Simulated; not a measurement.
Terminations of the (111) surface of fcc Rh, measured from the surface 'clean 1x1'. Atoms come from or go to: Cu: fcc Cu, Ga: alpha gallium, Ge: germanium, Ir: fcc Ir, Mg: hcp Mg, Ni: fcc Ni, ferromagnetic, Re: hcp Re, Rh: fcc Rh, Si: silicon, Sn: beta tin, V: bcc V. ΔE is the energy of forming the row's surface from that one (negative: more stable at these reservoirs); the vacuum level's shift is aligned on the shared bottom. No zero-point or thermal terms. These are constructed structures in small cells; real faces may alloy, dewet or reconstruct in larger ones, and not all known structures of the face are among them. Slabs of about 11 Å, Fermi-Dirac smearing of 0.1 eV. Bottom of the slabs: a bare face, its two planes held. Relaxed from the named starts with such symmetry as they have, on meshes of like density; energies extrapolated to zero smearing; spin only where a row says so; no spin-orbit coupling, no U. Brackets mark spin-polarised runs, whose order is one that fits the cell. A dash marks a value that is undefined for that row (no clear gap, or no work function of a gapped slab) or was not read reliably on its mesh.

Method: PBE (plane waves to 420 eV, PAW).

| surface | atoms added per 1x1 | ΔE per 1x1 (eV) | shift of the vacuum level (eV) | work function (eV) |
|---|---|---|---|---|
| a layer of Ni in place of the second plane [spin, 1.4 μB a cell] | +1 Ni, -1 Rh | ___ | 0.03 | 5.17 |
| a pseudomorphic layer of Cu in the host's stacking | +1 Cu | ___ | -0.46 | 4.68 |
| (√3x√3)R30° layer of Si, one a cell, on the site that continues the host's stacking | +0.333 Si | -0.37 | -0.29 | 4.85 |
| a layer of Ni in place of the third plane [spin, 0.6 μB a cell] | +1 Ni, -1 Rh | 0.18 | 0.00 | 5.14 |
| (√3x√3)R30° layer of Sn, one a cell, on the site that continues the host's stacking | +0.333 Sn | -0.48 | -0.79 | 4.35 |
| a pseudomorphic layer of Ir in the other hollow | +1 Ir | 0.11 | 0.41 | 5.56 |
| a layer of Ge in place of the third plane | +1 Ge, -1 Rh | -0.06 | 0.24 | 5.39 |
| a layer of Ir in place of the second plane | +1 Ir, -1 Rh | -0.04 | -0.05 | 5.08 |
| a pseudomorphic layer of Mg in the other hollow | +1 Mg | -0.44 | -1.02 | 4.13 |
| a pseudomorphic layer of V in the host's stacking [spin, 0.7 μB a cell] | +1 V | ___ | -0.54 | 4.61 |
| a layer of Ga in place of the third plane | +1 Ga, -1 Rh | -0.56 | 0.12 | 5.27 |
| a layer of Re in place of the third plane | +1 Re, -1 Rh | -0.16 | 0.18 | 5.33 |

### Question
Fill in the missing entries.

### Answer

- a layer of Ni in place of the second plane [spin, 1.4 μB a cell], ΔE per 1x1 (eV): 0.09
- a pseudomorphic layer of Cu in the host's stacking, ΔE per 1x1 (eV): -0.15
- a pseudomorphic layer of V in the host's stacking [spin, 0.7 μB a cell], ΔE per 1x1 (eV): 0.04
